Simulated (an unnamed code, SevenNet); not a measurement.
**How the bulk modulus of ZrO₂ (P4₂/nmc, No. 137; high-temperature phase) moves with the method**

No measured value is used here.

```json
[
 {"level (code)": "SevenNet-l3i5 (SevenNet)", "value (GPa)": "(withheld)", "cell (Å³/atom)": "11.74"},
 {"level (code)": "LDA (unnamed code)", "value (GPa)": "205", "cell (Å³/atom)": "10.78"},
 {"level (code)": "PBE (unnamed code)", "value (GPa)": "156", "cell (Å³/atom)": "11.54"},
 {"level (code)": "PBEsol (unnamed code)", "value (GPa)": "184", "cell (Å³/atom)": "11.09"},
 {"level (code)": "r²SCAN (unnamed code)", "value (GPa)": "181", "cell (Å³/atom)": "11.30"}
]
```

Question: Complete the blanks.

Answer: 
- SevenNet-l3i5 (SevenNet), value (GPa): 149

Published values of wave-function and many-body methods: 265 ± 1 GPa (published DMC value, static lattice, c/(√2 a) held at 1.02, volume alone fitted; Shin et al. (2018), arXiv:1708.09424).

Each level is taken at its own relaxed cell. The table's bulk moduli come from fits with cell shape and atoms relaxed at each volume, which softens the crystal, so the DMC value at fixed c/a isn't directly comparable with them. Cutoffs differ between the levels. The unnamed code's density-functional and Hartree–Fock values are scalar-relativistic unless marked +SOC, with PAW data made under PBE.

Machine-learned potentials (SevenNet-l3i5) are trained on DFT data, which may include these solids.

The unnamed code is a quantum-chemistry and plane-wave program.
